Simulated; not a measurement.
## Band gap of zinc-blende NaF (model structure) at several levels of theory

No measured value is used here.

```json
[
 {"level (code)": "LDA", "value (eV)": "5.52", "cell (Å³/atom)": "15.27"},
 {"level (code)": "PBE", "value (eV)": "5.45", "cell (Å³/atom)": "17.12"},
 {"level (code)": "PBEsol", "value (eV)": "5.53", "cell (Å³/atom)": "16.50"},
 {"level (code)": "PBE-D3(BJ)", "value (eV)": "5.57", "cell (Å³/atom)": "16.50"},
 {"level (code)": "PBE-D4", "value (eV)": "5.49", "cell (Å³/atom)": "16.90"},
 {"level (code)": "rVV10", "value (eV)": "5.20", "cell (Å³/atom)": "16.52"},
 {"level (code)": "r²SCAN", "value (eV)": "6.25", "cell (Å³/atom)": "16.23"},
 {"level (code)": "HSE06", "value (eV)": "7.59", "cell (Å³/atom)": "16.55"},
 {"level (code)": "PBE0", "value (eV)": "8.44", "cell (Å³/atom)": "16.23"}
]
```

Computed values are for a static lattice.  LDA, PBE, PBEsol, PBE-D3(BJ), PBE-D4, rVV10, r²SCAN, HSE06, PBE0: the gap is read on the k mesh or supercell of the run alone and can be too large. Values are at the level's own equilibrium cell; PBE0 at the r²SCAN cell. K meshes differ between the levels. The program's density-functional and Hartree–Fock values are scalar-relativistic unless marked +SOC, with PAW data made under PBE.

A model structure was made by putting elements into a prototype or built by hand; it is no filed structure, need not be a known phase, and can be a saddle point held by its symmetry.

The program is an electronic-structure code.
